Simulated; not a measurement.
A 64-atom cell of Se on the P site in zinc-blende InP, charge +1, off equilibrium (a step of a relaxation). All values below come from PBE, PAW (plane waves to 420 eV). 2×2×2 shifted k-points, no spin polarisation. The relaxation began from host sites, with small random moves. Other starts of this defect can end lower.

```
64
Lattice="11.920 0.000 0.000 0.000 0.000 -11.920 0.000 11.920 0.000" Properties=species:S:1:pos:R:3 pbc="T T T"
In     0.008     0.002     0.004
In     0.003     2.921    -2.993
In     2.942     2.939    -0.022
In     2.981     0.009    -2.978
Se     1.448     4.448    -1.527
P      1.492     1.490    -4.461
P      4.463     1.496    -1.489
P      4.466     4.469    -4.478
In     0.008     5.901    -0.002
In     0.006     8.938    -2.987
In     2.975     8.935     0.006
In     3.021     5.988    -2.946
P      1.496    10.425    -1.486
P      1.493     7.443    -4.475
P      4.462     7.448    -1.493
P      4.473    10.437    -4.466
In     0.009    -0.001    -5.962
In    -0.005     2.983    -8.933
In     2.987     2.976    -5.964
In     2.973     0.005    -8.937
P      1.499     4.468    -7.449
P      1.495     1.483   -10.432
P      4.464     1.494    -7.455
P      4.463     4.467   -10.425
In    -0.002     5.966    -5.953
In     0.004     8.938    -8.932
In     2.981     8.933    -5.955
In     2.973     5.965    -8.942
P      1.495    10.431    -7.442
P      1.488     7.444   -10.423
P      4.465     7.447    -7.443
P      4.476    10.435   -10.435
In     5.967     0.005     0.001
In     5.963     2.973    -2.975
In     8.944     2.988     0.003
In     8.943    -0.005    -2.987
P      7.449     4.474    -1.498
P      7.442     1.494    -4.470
P     10.426     1.497    -1.486
P     10.422     4.466    -4.469
In     5.961     5.968    -0.004
In     5.952     8.944    -2.981
In     8.933     8.945    -0.001
In     8.938     5.969    -2.980
P      7.441    10.432    -1.491
P      7.446     7.455    -4.464
P     10.428     7.446    -1.498
P     10.422    10.432    -4.466
In     5.960    -0.007    -5.954
In     5.953     2.975    -8.942
In     8.935     2.975    -5.955
In     8.934    -0.004    -8.936
P      7.445     4.469    -7.443
P      7.456     1.486   -10.435
P     10.423     1.493    -7.455
P     10.432     4.465   -10.437
In     5.957     5.969    -5.960
In     5.964     8.932    -8.941
In     8.932     8.944    -5.961
In     8.938     5.967    -8.935
P      7.447    10.437    -7.445
P      7.458     7.446   -10.428
P     10.438     7.450    -7.455
P     10.423    10.434   -10.425
```

Problem. Which atoms (counted from 1) feel the largest forces, and how much energy is released by the end of this relaxation?

Solution. 
```tsv
atom	Fx	Fy	Fz	size (eV/Å)
In9	-0.95	1.31	0.87	1.83
In2	-1.13	-0.59	-0.96	1.59
In3	1.03	-0.45	0.94	1.46
In12	0.49	0.52	-1.15	1.35
Se5	0.44	0.05	-0.02	0.45
P24	-0.23	0.01	-0.34	0.42
```
Relaxation lowers the energy by 0.56 eV.
